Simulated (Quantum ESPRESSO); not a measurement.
**Short convergence ladders for GaSb (R3m, 2 atoms in the cell)**

```yaml
crystal:
  lattice:
    - [0.00000, 3.06525, 3.06525]
    - [3.06525, 0.00000, 3.06525]
    - [3.06525, 3.06525, 0.00000]
  atoms:
    - { symbol: Ga, position: [0.00471, 0.00471, 0.00471] }
    - { symbol: Sb, position: [0.25000, 0.25000, 0.25000] }
```

Base method: PBEsol, GBRV 1.5 ultrasoft (PBESOL) pseudopotentials (plane waves; Quantum ESPRESSO 7.5).

Base settings: ecutwfc = 50 Ry; ecutrho = 250 Ry; occupations = smearing; smearing = fd; degauss = 0.00147 Ry; potentials = {Ga: ga_pbesol_v1.4.uspp.F.UPF, Sb: sb_pbesol_v1.4.uspp.F.UPF}; K_POINTS = automatic 4 4 4 0 0 0; conv_thr = 1e-10 Ry.

The count of work is k-points × plane waves × bands × iterations; it is no time. 

**Shifted k-point meshes**

Shifted meshes do not hold Γ, so a gap read on them misses any band edge there.

Only quantities that move along the ladder and can be compared are tabulated.

```tsv
K_POINTS	free energy less the last step's (meV/atom)	pressure (GPa)	largest difference of a force vector from the last step's (eV/Å)	gap on the mesh (eV)	count of work / last
automatic 2 2 2 1 1 1	90.49	-0.37	0.013	1.305	0.0036
automatic 4 4 4 1 1 1	3.14	-0.60	0.002	0.576	0.020
automatic 6 6 6 1 1 1	0.32	-0.57	0.001	0.389	0.061
automatic 8 8 8 1 1 1	0.04	-0.56	0.000	0.317	0.14
automatic 10 10 10 1 1 1	0.01	-0.57	0.000	0.283	0.26
automatic 12 12 12 1 1 1	0.00	-0.57	0.000	0.264	0.43
automatic 16 16 16 1 1 1	0.00	-0.57	0.000	0.244	1.0
```

Coarsest K_POINTS that holds the free energy within 1 meV/atom of the last step, with all finer ones: automatic 6 6 6 1 1 1, at 0.061 of the last step's count of work; the step before is off by 3.1 meV/atom.

Coarsest K_POINTS that holds the forces within 0.005 eV/Å of the last step, with all finer ones: automatic 4 4 4 1 1 1, at 0.020 of the last step's count of work; the step before is off by 0.013 eV/Å.

Coarsest K_POINTS that holds the pressure within 0.05 GPa of the last step, with all finer ones: automatic 4 4 4 1 1 1, at 0.020 of the last step's count of work; the step before is off by 0.19 GPa.

**The width of Fermi-Dirac smearing**

In this ladder: K_POINTS = automatic 7 7 7 0 0 0.

Narrow widths need finer meshes than wide ones, so the last steps can hold mesh noise.

Only quantities that move along the ladder and can be compared are tabulated; pressure and forces are left out, as mesh noise rules them at narrow widths.

```csv
degauss,free energy less the last step's (meV/atom),energy extrapolated to zero width less the last step's (meV/atom)
0.073499 Ry,-537.88,162.38
0.036749 Ry,-74.59,38.47
0.02205 Ry,-15.14,7.75
0.0073499 Ry,0.00,0.00
```

Widest degauss that holds the free energy within 5 meV/atom: not settled: the last two steps still differ by 15 meV/atom, over half the tolerance, so the ladder does not show it.

Widest degauss that holds the energy extrapolated to zero width within 2 meV/atom: not settled: the last two steps still differ by 7.8 meV/atom, over half the tolerance, so the ladder does not show it.

**The SCF threshold**

The mesh stays at the base's, so the ladder's end is converged at best in this setting alone.

Only quantities that move along the ladder and can be compared are tabulated.

```tsv
conv_thr	free energy less the last step's (meV/atom)	pressure (GPa)	largest difference of a force vector from the last step's (eV/Å)	count of work / last
0.0073 Ry	3.08	-46.81	0.003	0.47
7.3e-05 Ry	0.17	10.88	0.010	0.53
7.3e-07 Ry	0.00	0.48	0.003	0.59
7.3e-09 Ry	0.00	0.18	0.000	0.76
1e-10 Ry	0.00	0.18	0.000	0.76
7.3e-12 Ry	0.00	0.17	0.000	0.88
7.3e-14 Ry	0.00	0.18	0.000	1.0
```

Coarsest conv_thr that holds the pressure within 1 GPa of the last step, with all finer ones: 7.3e-07 Ry; the step before is off by 11 GPa.

Coarsest conv_thr that holds the forces within 0.005 eV/Å of the last step, with all finer ones: 7.3e-07 Ry; the step before is off by 0.010 eV/Å.

Coarsest conv_thr that holds the free energy within 1 meV/atom of the last step, with all finer ones: 7.3e-05 Ry; the step before is off by 3.1 meV/atom.

On the base run: the starting cell has typed, rounded lattice constants, without a prior relaxation at this level. Its lattice was rescaled by up to half a per cent. One atom was moved a little off its site on purpose. Spin-orbit coupling is off. The run gives no clean gap (levels at the Fermi energy touch, overlap or are partly filled at this smearing), which alone does not show that the compound is a metal. Without a gap this mesh is coarse (it stands for a supercell whose shortest vector is 17 Å).

Left out of this page: 1 run of the series outside the window shown, repeating another row's setting, or not comparable.
